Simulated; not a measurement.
The work function (top / bottom face where they differ) in a series of structures.

Cell A: a slab of AlV2C (P6₃/mmc) cut along (0001), 8 atoms, hexagonal cell of 2.91 Å (7.3 Å²), symmetry P3m1, 10.9 Å thick under 16 Å of vacuum, in-plane vectors held at the crystal's; planes from bottom to top: (Al | V | C | V) × 2; all atoms within 0.5 Å of the crystal's sites, so no reconstruction; the host is a cell from a database of computed structures that this text hasn't matched to a measured one; spin state with PBE: no moments, k-point mesh 14×14×1.
```
CELL_PARAMETERS angstrom
      2.90617     0.00000     0.00000
      1.45309     2.51682     0.00000
      0.00000     0.00000    26.98931
ATOMIC_POSITIONS crystal
  Al 0.33333 0.33333 0.29667
  Al 0.66667 0.66667 0.53968
  V  0.33333 0.33333 0.45963
  V  0.66667 0.66667 0.37663
  V  0.66667 0.66667 0.70140
  V  0.33333 0.33333 0.62044
  C  0.00000 0.00000 0.66258
  C  0.00000 0.00000 0.41819
```

Cell B: a stack of composition Ti3Al2V4C2N3 built on AlV2C (P6₃/mmc) (0001), with 8 atoms on that crystal's sites, 14 atoms, hexagonal cell of 2.91 Å (7.3 Å²), symmetry P3m1, 18.5 Å thick under 16 Å of vacuum, in-plane vectors held at the crystal's, which may strain the added film; planes from bottom to top: Al | V | C | V | Al | V | C | V | N | Ti | N | Ti | N | Ti; the host is a cell from a database of computed structures that this text hasn't matched to a measured one; spin state with PBE: net moment 0.7 μB a cell, k-point mesh 14×14×1.
```xyz
14
Lattice="2.9062 0.0000 0.0000 1.4531 2.5168 0.0000 0.0000 0.0000 34.9318" Properties=species:S:1:pos:R:3 pbc="T T T"
Al     3.0481     1.7598     8.1967
Al     1.5942     0.9204    14.7603
V      3.0478     1.7597    12.5965
V      1.5949     0.9208    10.3554
V      1.5937     0.9201    19.2253
V      3.0465     1.7589    16.9660
C      3.0464     0.0809    18.0127
C      3.0479     0.0818    11.4778
N      3.0468     1.7591    20.4506
N      1.5940     0.9203    22.9765
N      0.1405     0.0811    25.5049
Ti     0.1409     0.0814    21.7289
Ti     3.0470     1.7592    24.2505
Ti     1.5937     0.9201    26.6624
```

Plane-wave PAW calculations with the program, its default PAW set, cutoff 420 eV. The structures are at rest with PBE, within the held lattices. Neutral cells; Fermi-Dirac smearing of at most 0.10 eV in the solids, energies taken to zero width. Larger cells are relaxed on a coarser mesh till forces fall under 0.03 eV/Å, which some starts already meet. The structures are the rest points that the relaxations reached, not proven lowest. The d electrons get no Hubbard U. No search over spin orders was made beyond those shown. Values are for these cell sizes. A dispersion term ran beside these levels; it doesn't touch the electrons. Vacuum level less Fermi level; the slabs are metallic.

Problem. Give the work function (top / bottom face where they differ) (eV) at the level PBE, cell by cell.

Solution. 
```csv
system,PBE
A,4.66 / 4.18
B,4.55 / 4.18
```

With PBE the top face's value of A exceeds that of B by 0.11 eV.
